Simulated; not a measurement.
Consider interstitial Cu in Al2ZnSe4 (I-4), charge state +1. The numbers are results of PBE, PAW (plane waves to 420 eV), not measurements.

Settings: 56 host sites, the relaxed PBE lattice, the Γ point alone, smearing 0.01 eV, spin-restricted, no image-charge correction. Static, classical nuclei. The charge state is imposed; whether it is stable for some Fermi level was not computed. Sites that were not tried may lie lower.

The step: a direct jump of one Cu atom; the atom moves 2.90 Å along (0.00, 0.01, -0.26) of the unit cell; the moving atom starts with neighbours 4 Se at 2.43 Å and ends with Al at 2.69, Al at 2.91, Al at 2.93; Se at 2.42, Se at 2.43, Se at 2.54, Se at 2.59; Zn at 2.87, Zn at 2.98 Å. On the band's own sampling the forward barrier is 0.96 eV. Harmonic modes of the moving Cu atom alone, all others held, come from finite differences of 0.015 Å. The program found a first-order saddle point.

Problem. Which three frequencies does the atom have at the start and at the saddle point?

Solution. start 3.8, 3.8, 3.8 THz; saddle point 0.6i, 4.1 and 5.1 THz.

Problem. What attempt frequency and zero-point change of the barrier follow from these modes alone, and what classical rate at 700 K?

Solution. ν = (3.8 × 3.8 × 3.8) / (4.1 × 5.1) ≈ 2.7 THz. The zero-point energy changes the barrier by h/2 × (9.2 − 11.5) THz = -0.005 eV. The classical rate is ν exp(−0.96/0.0603) ≈ 300000 s⁻¹. One atom's modes give a rough prefactor, not that of the whole cell.
